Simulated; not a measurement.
**SrTiO3: response to strain**

Take SrTiO$_{3}$ in the cubic perovskite structure (space group Pm-3m, No. 221; a = 3.9364 Å) as the base. Axes: x, y, z lie along the cube axes.

Strains are applied to the cell and any free atomic positions relax; under biaxial strain the out-of-plane vector relaxes too.

Computed with PBE (PAW, spin-orbit coupling left out).

Notes on the quantities. energy relative to the base: free energy F.

```csv
case,out-of-plane strain,smallest direct gap,energy relative to the base
base,–,2.20 eV,0 meV/atom
"biaxial strain +0.60 %, plane normal [001], relaxed out of plane",-0.37 %,2.17 eV,+0.9 meV/atom
"biaxial strain +1.20 %, plane normal [001], relaxed out of plane",-0.72 %,2.15 eV,+3.7 meV/atom
"biaxial strain +1.80 %, plane normal [001], relaxed out of plane",-1.06 %,2.12 eV,+8.1 meV/atom
"biaxial strain +2.40 %, plane normal [001], relaxed out of plane",-1.39 %,2.10 eV,+14 meV/atom
"biaxial strain +3.00 %, plane normal [001], relaxed out of plane",-1.70 %,2.07 eV,+22 meV/atom
```

Whether these cells are dynamically stable was not tested. All final runs are without spin polarisation. Many cubic perovskites are stable only at high temperature; tilts and polar distortions were not tested.
